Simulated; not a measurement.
SnO2 (P4_2/mnm), r2SCAN, rigid bands. Band gap 1.68 eV, N_c = 2.40e18 cm⁻³ and N_v = 4.75e19 cm⁻³ at 300 K, conductivity masses along z (a = (4.77, 0.00, 0.00) Å; b = (0.00, 4.77, 0.00) Å; c = (0.00, 0.00, 3.21) Å) of 0.196 mₑ (electrons) and 1.96 mₑ (holes). Take k_BT = 0.02585 eV.

Problem. What thermal injection velocity √(2k_BT/πm) limits a ballistic channel along the direction named?

Solution. 1.22e7 cm/s for electrons and 3.84e6 cm/s for holes, a ratio of √(m_h/m_e) = 3.16, for dilute carriers.

Problem. What built-in voltage has an abrupt junction with N_A = 1e16 and N_D = 1e17 cm⁻³, all dopants ionised?

Solution. V_bi = E_g/e − (k_BT/e) ln(N_c N_v/(N_A N_D)) = 1.68 − 0.02585 × 11.64 = 1.38 V, for the computed gap.

Problem. Find the intrinsic carrier density and the intrinsic Fermi level.

Solution. n_i = √(N_c N_v) exp(−E_g/2k_BT) = 1.07e19 × exp(−32.49) = 8.3e4 cm⁻³. The level lies (k_BT/2) ln(N_v/N_c) = 39 meV from mid-gap (positive towards the conduction band). Each 0.1 eV added to the gap lowers n_i by a factor of 6.9.

Rigid bands with the computed gap; masses take one relaxation time for all states. Spin-orbit coupling is left out; where it splits the top of the valence band, N_v and the p-type Seebeck coefficient come out somewhat high without it. Geometry: cell and atoms relaxed with PBEsol.
